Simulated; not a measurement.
# The (110) surface of orthorhombic SrSnO3 in its 1x1 cell (cut with top plane 2 Sn, bottom plane 2 Sn), relaxed from an ideal cut (the real face may reconstruct), outermost plane spacing 0.83 Å in the ideal cut (one of several cuts of this face), with 2 Sn a cell over the bulk's ratio (in the relaxation 10 O–Sr bonds formed)

Level of theory: PBE (plane waves to 420 eV, PAW).

Model: 52-atom slab, O30Sn12Sr10, 11.8 Å thick at the start, 5x3x1 mesh, Fermi-Dirac 0.025 eV, dipole correction, all atoms relaxed; held to the start's symmetry, so lower structures may exist; no spin, no spin-orbit, no U.

| Property | Value |
|---|---|
| ionisation potential (bulk valence edge below the top vacuum level) | 5.68 eV |
| energy released by relaxation | 0.95 eV |
| cost | very roughly 80 core-minutes |
